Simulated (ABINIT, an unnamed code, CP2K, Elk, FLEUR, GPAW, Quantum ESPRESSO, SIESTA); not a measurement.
# One structure in several programs: KF (Fm-3m, 2 atoms in the cell)

Self-consistent single point.

```
KF
1.0
    0.00000     2.62442     2.62442
    2.62442     0.00000     2.62442
    2.62442     2.62442     0.00000
K F
1 1
Cartesian
  0.00000   0.00000   0.00000
  2.62442   2.62442   2.62442
```

Shared settings, as the unnamed code writes them: kpoints.mp_grid.grid = 6 6 6; scf.occupations.method = fixed. Potentials and cutoffs stand in the table.

| code | model | pressure (GPa) | gap on the mesh (eV) | cutoff |
|---|---|---|---|---|
| unnamed code | PBEsol, PAW files made with PBE | 0.97 | 6.323 | default |
| SIESTA | GGA PBEsol, numerical atomic orbitals DZP, PseudoDojo PBEsol standard norm-conserving potentials (rewritten from UPF to PSML) | 1.62 | 5.933 | grid 300 Ry |
| ABINIT | PBEsol, norm-conserving pseudopotentials (PseudoDojo nc-sr-04 PBEsol standard) | 1.08 | 6.339 | 42 Ha |
| Elk | PBEsol, all-electron FP-LAPW, Elk's shipped species files, APW+lo basis with extra local orbitals | – | 6.348 | rgkmax 7.5 |
| FLEUR | PBEsol, all-electron FLAPW (FLEUR), scalar-relativistic valence | – | 6.479 | Kmax 3.8 1/bohr |
| CP2K | PBEsol, GPW, DZVP-MOLOPT-SR-GTH basis, GTH-PBE potentials (GTH_POTENTIALS) | 1.60 | 6.386 | grid 550 Ry |
| Quantum ESPRESSO | PBEsol, SSSP 1.1.2 efficiency (PBE) pseudopotentials | 1.06 | 6.290 | 50 Ry |
| GPAW | PBEsol, GPAW PAW datasets PBEsol (made by gpaw-setup) | – | 6.319 | 900 eV |

A dash marks a value that a program does not give, or that is left out as unsure.

Gaps are read on the mesh.

The spread over the programs that give each value: pressure within 0.65 GPa; gap on the mesh within 0.546 eV.

SIESTA and CP2K use small atom-centred bases, whose incompleteness enters pressures, forces and empty levels differently from a plane-wave cutoff. Elk and FLEUR treat all electrons, but the usual bases taken here (sphere radii, linearisation, local orbitals, empty states) were not tested for convergence, so the values are no reference for the others. The unnamed code's pressure is given at a fixed set of plane waves, as the other plane-wave codes print theirs; with its correction for the finite basis it is 1.18 GPa (the shift of 0.20 GPa shows how far the cutoff is from converged). The pressure of GPAW is left out: its cutoff lies under the one at which its stress was checked. In the gap, SIESTA (by 0.388) and FLEUR (by 0.158) lie more than 0.12 eV from the median of the plane-wave programs.

The starting cell comes from a database of computed structures (which also holds hypothetical and non-ambient phases and stackings), without a prior relaxation at this level. Its lattice was rescaled by a random factor within 2.5 % of one.

Keys are those of the unnamed code.
